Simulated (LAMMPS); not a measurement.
Consider a melt of Cu (fcc) with 75 % of Cu sites Ni, 2048 atoms, cooled from 2290 K to 300 K at 1e+13 K/s, at zero pressure in molecular dynamics.

Model: classical MD, pair style eam, the elements' _smf7.eam files (smf7) (LAMMPS).

```
Quantity                                                                           Result
---------------------------------------  ------------------------------------------------
state found                                                                  crystallised
density                                                           8.57 g/cm³ (one sample)
volume per atom                                                      11.6 Å³ (one sample)
enthalpy per atom                                                  -4.080 eV (one sample)
first peak of g(r), Cu-Ni                                              2.53 Å, height 6.5
coordination number of Cu by Ni                                   8.5 (counted to 3.06 Å)
coordination number of Ni by Cu                                  2.84 (counted to 3.06 Å)
first peak of g(r), Ni-Ni                                              2.50 Å, height 7.6
coordination number of Ni by Ni                                   9.1 (counted to 3.02 Å)
first peak of g(r), Cu-Cu                                              2.52 Å, height 7.8
coordination number of Cu by Cu                                  3.48 (counted to 3.06 Å)
most common Cu-Ni-Ni angle               in the 3° bin centred on 58.5° (mean of all 99°)
most common Ni-Ni-Ni angle               in the 3° bin centred on 58.5° (mean of all 97°)
most common Cu-Ni-Cu angle               in the 3° bin centred on 58.5° (mean of all 93°)
mean frequency of the velocity spectrum                                           6.0 THz
cost                                                        around 4 core-minutes (rough)
```

Potential: the _smf7.eam files of the LAMMPS distribution; the Cu file's header cites Foiles, Phys Rev B 32, 7685 (1985).

Caution: the cell keeps the atom count and shape of the starting crystal, which eases freezing. The sample was still crystallising when it reached 300 K, so the density, volume and enthalpy are averages over a state that was still settling, not those of a well-formed crystal, which is denser and lower in enthalpy.

| angle (°) | probability per degree, Cu-Ni-Ni | probability per degree, Ni-Ni-Ni | probability per degree, Cu-Ni-Cu |
|---|---|---|---|
| 43.50 | 0.0000 | 0.0000 | 0.0000 |
| 46.50 | 0.0000 | 0.0000 | 0.0001 |
| 49.50 | 0.0004 | 0.0005 | 0.0014 |
| 52.50 | 0.0027 | 0.0031 | 0.0067 |
| 55.50 | 0.0158 | 0.0176 | 0.0269 |
| 58.50 | 0.0400 | 0.0433 | 0.0491 |
| 61.50 | 0.0363 | 0.0375 | 0.0347 |
| 64.50 | 0.0152 | 0.0151 | 0.0115 |
| 67.50 | 0.0044 | 0.0039 | 0.0028 |
| 70.50 | 0.0014 | 0.0011 | 0.0006 |
| 73.50 | 0.0008 | 0.0006 | 0.0004 |
| 76.50 | 0.0009 | 0.0006 | 0.0006 |
| 79.50 | 0.0016 | 0.0013 | 0.0023 |
| 82.50 | 0.0042 | 0.0037 | 0.0064 |
| 85.50 | 0.0093 | 0.0089 | 0.0117 |
| 88.50 | 0.0141 | 0.0152 | 0.0166 |
| 91.50 | 0.0137 | 0.0150 | 0.0138 |
| 94.50 | 0.0089 | 0.0097 | 0.0088 |
| 97.50 | 0.0042 | 0.0044 | 0.0034 |
| 100.5 | 0.0019 | 0.0017 | 0.0015 |
| 103.5 | 0.0015 | 0.0011 | 0.0016 |
| 106.5 | 0.0022 | 0.0015 | 0.0027 |
| 109.5 | 0.0035 | 0.0027 | 0.0038 |
| 112.5 | 0.0077 | 0.0061 | 0.0083 |
| 115.5 | 0.0185 | 0.0167 | 0.0186 |
| 118.5 | 0.0315 | 0.0307 | 0.0272 |
| 121.5 | 0.0303 | 0.0316 | 0.0238 |
| 124.5 | 0.0169 | 0.0181 | 0.0120 |
| 127.5 | 0.0058 | 0.0059 | 0.0043 |
| 130.5 | 0.0016 | 0.0017 | 0.0019 |
| 133.5 | 0.0009 | 0.0006 | 0.0010 |
| 136.5 | 0.0009 | 0.0005 | 0.0011 |
| 139.5 | 0.0012 | 0.0008 | 0.0014 |
| 142.5 | 0.0019 | 0.0013 | 0.0023 |
| 145.5 | 0.0021 | 0.0016 | 0.0021 |
| 148.5 | 0.0017 | 0.0014 | 0.0015 |
| 151.5 | 0.0009 | 0.0007 | 0.0008 |
| 154.5 | 0.0005 | 0.0004 | 0.0005 |
| 157.5 | 0.0004 | 0.0003 | 0.0003 |
| 160.5 | 0.0003 | 0.0002 | 0.0002 |
| 163.5 | 0.0003 | 0.0003 | 0.0004 |
| 166.5 | 0.0006 | 0.0005 | 0.0006 |
| 169.5 | 0.0018 | 0.0015 | 0.0014 |
| 172.5 | 0.0060 | 0.0056 | 0.0043 |
| 175.5 | 0.0114 | 0.0111 | 0.0081 |
| 178.5 | 0.0072 | 0.0069 | 0.0039 |
